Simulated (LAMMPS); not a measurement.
Impacts with the tilt varied (azimuth 22°, or 0° at normal incidence); first case: 40 independent impacts of a 20 eV Si atom on a fresh (001) slab of Si (diamond structure) at 300 K, 0° from the normal (azimuth 0°), each followed for 4.4 ps in a slab 25 Å deep.

Computed with classical MD, pair style tersoff/zbl, file SiC.tersoff.zbl, run in LAMMPS.

```csv
tilt (°),sputter yield,vacant sites below 4 Å,mean depth of stopped ions,reflected
0,0.03 ± 0.02 atoms/ion,0,0.8 ± 0.2 Å,0 of 40
7,0 atoms/ion,0,0.2 ± 0.2 Å,0 of 40
45,0.03 ± 0.02 atoms/ion,0,0.0 ± 0.2 Å,8 of 40
65,0 atoms/ion,0,0.1 ± 0.2 Å,20 of 40
```

Caution: no electronic stopping, which lengthens ranges.

Caution: depths under zero lie above the old surface, the extra atoms can include the ion, and sites are counted after a short relaxation.

Caution: the (001) face starts bulk-cut, without dimer rows.

Errors shown are sampling errors alone.
